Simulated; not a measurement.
Competing configurations of interstitial B in bcc Nb, charge 0, each relaxed. Neighbours of the defect centre in Å:

A. started at void with 4Nb nearest: Nb 2.13, Nb 2.13, Nb 2.13, Nb 2.13
B. started at octahedral site: Nb 2.11, Nb 2.11, Nb 2.29, Nb 2.29, Nb 2.29, Nb 2.29

Level of theory: PBE, PAW (plane waves to 420 eV). Set-up: 54-site cell; 4×4×4 shifted k-points; energies good to tenths of an eV; the relaxation kept the symmetry of the starting site.

B is the lowest of those found; A lies 0.88 eV above it.
